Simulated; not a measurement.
## In$_{2}$Ni$_{3}$Se$_{2}$ (space group R-3m, No. 166; non-magnetic; a cell from a computed database, its experimental status unchecked)

In₂Ni₃Se₂ is taken in the trigonal space group R-3m, hexagonal axes (No. 166), Pearson symbol hR7. Conventional cell: a = b = 5.3483 Å, c = 14.0717 Å, α = β = 90.00°, γ = 120.00°. In1 on 3a is surrounded by 6 Ni at 2.808 Å. In2 on 3b is surrounded by 6 Ni at 2.674 Å and 2 Se at 3.029 Å. Ni on 9d is coordinated by 2 Se at 2.268 Å and 4 In at 2.674–2.808 Å (octahedral). Se on 6c sees 3 Ni at 2.268 Å and 1 In at 3.029 Å (no clear gap to further neighbours). (Neighbours: up to the widest gap in distance over summed covalent radii, below 1.35, at either atom; cation-cation and far metal-metal contacts left out.)
(The calculation used a cell of 7 atoms; values per cell refer to that cell.)

Method: PBEsol (PAW, scalar-relativistic without spin-orbit coupling). k-mesh 11×11×11 (Γ-centred); smearing 0.05 eV (Fermi–Dirac).

| Item | Result |
|---|---|
| Volume per atom | 16.60 Å³ |
| Density | 8.05 g/cm³ |
| Band gap | zero |
| Total energy | -5616.659 eV/atom (σ→0; compares only within this code and set-up) |

No phonon test of stability was made. Seeded moments were not kept for the base. The final runs are not spin-polarised.
